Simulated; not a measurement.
Consider BeTe in the zinc blende structure (space group F-43m, No. 216; a = 5.6043 Å). Axes: x, y, z lie along the cube axes.

Level of theory: PBEsol/PAW, without spin-orbit coupling.

For the base:

| Item | Value |
|---|---|
| Valence-band top at Γ | 0.00, 0.00, 0.00 eV |
| Band gap | 1.84 eV |

One thing is altered: tensor shear ε_xy = +0.57 % (engineering shear γ = 0.0114), atoms relaxed at fixed cell.

Predict the new valence-band top at Γ.

The valence-band top at Γ (three highest levels, from the VBM) goes from 0.00, 0.00, 0.00 eV to 0.00, -0.05, -0.09 eV.

Predict the new stress.

The stress (xx, yy, zz, yz, xz, xy; compression positive) amounts to (0.02, 0.02, 0.01, 0.00, 0.00, -0.58) GPa.

How does this affect the band gap?

The band gap shrinks by 0.06 eV to 1.78 eV.

What happens to the energy relative to the base?

The energy grows by 0.4 meV/atom.

With Te present, leaving out spin-orbit coupling can change the band edges. The cells carry an imposed strain or load. No phonon test of stability was made.
